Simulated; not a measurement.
**(MgTe)14/(CdTe)2 wurtzite (0001) superlattice on MgTe (MgTe and CdTe held in this type, which need not be the stable form)**

A (0001) superlattice of 14 layers of MgTe and 2 of CdTe (both in the wurtzite type), in-plane lattice that of MgTe; the cell holds Mg14Te16Cd2 (MgTe and CdTe held in this type, which need not be the stable form).

Calculation: PBE (plane waves to 420 eV, PAW). No spin–orbit coupling; with elements this heavy it can move edges by tenths of an eV. Its k-point mesh 6×6×1, Fermi–Dirac width 0.01 eV.

The period comes out as 60.23 Å, the in-plane lattice vector comes out as 4.609 Å and the strain of bulk CdTe held on this lattice, in plane and along the normal is -1.40 %, then +1.05 %. The PBE gap of the superlattice over the mesh and listed points off it is 1.44 eV.

```
CELL_PARAMETERS angstrom
      4.60912     0.00000     0.00000
     -2.30456     3.99161     0.00000
      0.00000     0.00000    60.22665
ATOMIC_POSITIONS crystal
  Mg 0.33333 0.66667 0.99986
  Te 0.33333 0.66667 0.04675
  Mg 0.66667 0.33333 0.06214
  Te 0.66667 0.33333 0.10901
  Mg 0.33333 0.66667 0.12440
  Te 0.33333 0.66667 0.17127
  Mg 0.66667 0.33333 0.18666
  Te 0.66667 0.33333 0.23354
  Mg 0.33333 0.66667 0.24892
  Te 0.33333 0.66667 0.29580
  Mg 0.66667 0.33333 0.31118
  Te 0.66667 0.33333 0.35806
  Mg 0.33333 0.66667 0.37344
  Te 0.33333 0.66667 0.42031
  Mg 0.66667 0.33333 0.43569
  Te 0.66667 0.33333 0.48256
  Mg 0.33333 0.66667 0.49794
  Te 0.33333 0.66667 0.54481
  Mg 0.66667 0.33333 0.56019
  Te 0.66667 0.33333 0.60706
  Mg 0.33333 0.66667 0.62243
  Te 0.33333 0.66667 0.66930
  Mg 0.66667 0.33333 0.68467
  Te 0.66667 0.33333 0.73154
  Mg 0.33333 0.66667 0.74692
  Te 0.33333 0.66667 0.79379
  Mg 0.66667 0.33333 0.80909
  Te 0.66667 0.33333 0.85602
  Cd 0.33333 0.66667 0.87284
  Te 0.33333 0.66667 0.92038
  Cd 0.66667 0.33333 0.93712
  Te 0.66667 0.33333 0.98468
```
